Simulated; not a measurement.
Co on the 1x1 (100) surface of monoclinic HfO2 (cut with top plane 2 O), one in a 1x1 cell, energies for each (27.9 Å²). Energies are against an atom of hcp Co, ferromagnetic, without zero-point or thermal terms; each row is named by its start. No converged result for: 3 more starts.

Host crystal: monoclinic HfO2, with a band gap (PBE, scalar-relativistic without spin-orbit coupling).

Level of theory: PBE (plane waves to 420 eV, PAW).

Slab: 25 atoms, 9.3 Å thick at the start under the adsorbate (thin: gaps and levels are the slab's own); k 4x4x1, smearing 0.01 eV, dipole-corrected; 12 atoms held, the rest relaxed; each run with such symmetry as its start has; spin-polarised, no spin-orbit, no U, no dispersion correction.

A negative adsorption energy means that the adsorbate is more stable on the surface than in its reference. The top O and hollow starts end in equivalent places; their Hf counts differ only because a Co–Hf distance lies at the edge of the bond criterion. The start over Hf ended in a state of lower moment, and other spin states weren't compared there, so its energy reflects both site and spin state. Heights count from the host atoms within 0.3 Å of the top one.

```
starting site           E_ads (eV)  height (Å)  nearest host atom (Å)   bonded to  change of the vacuum step (eV)  lateral drift (Å)  moment (μB)
----------------------  ----------  ----------  ---------------------  ----------  ------------------------------  -----------------  -----------
top O                         2.95        0.56                 O 1.97  3 Hf + 2 O                           -0.43                1.8          3.0
over Hf at depth 1.0 Å         ___        1.17                 O 1.91    Hf + 2 O                           -1.02                0.5          1.0
hollow O-O-O                  2.95        0.56                 O 1.97  4 Hf + 2 O                           -0.43                0.9          3.0
```

Fill in the missing entries.


- over Hf at depth 1.0 Å, E_ads (eV): 3.34
